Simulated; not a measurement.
A structure of Ru 6H (hchhhc) (a stacking that need not occur in nature) off equilibrium:

```
CELL_PARAMETERS angstrom
      2.69463     0.00000     0.00000
     -1.34731     2.33362     0.00000
      0.00000     0.00000    13.20093
ATOMIC_POSITIONS crystal
  Ru 0.00000 0.00000 0.00000
  Ru 0.66667 0.33333 0.16667
  Ru 0.33333 0.66666 0.33333
  Ru 0.66667 0.33333 0.50000
  Ru 0.33333 0.66666 0.66667
  Ru 0.66667 0.33333 0.83333
```

Level of theory: PBE (plane waves to 420 eV, PAW). No spin–orbit coupling; the runs are not spin-polarised. Its k-point mesh 21×21×4, Fermi–Dirac width 0.05 eV.

**Question.** What forces act on the atoms (eV/Å, in the order given), and what is the pressure?

**Answer.** 
```csv
atom,Fx,Fy,Fz
Ru1,0.000,0.000,0.000
Ru2,0.000,0.000,-0.171
Ru3,0.000,0.000,0.522
Ru4,0.000,0.000,0.000
Ru5,0.000,0.000,-0.522
Ru6,0.000,0.000,0.171
```

Pressure: -0.82 GPa.
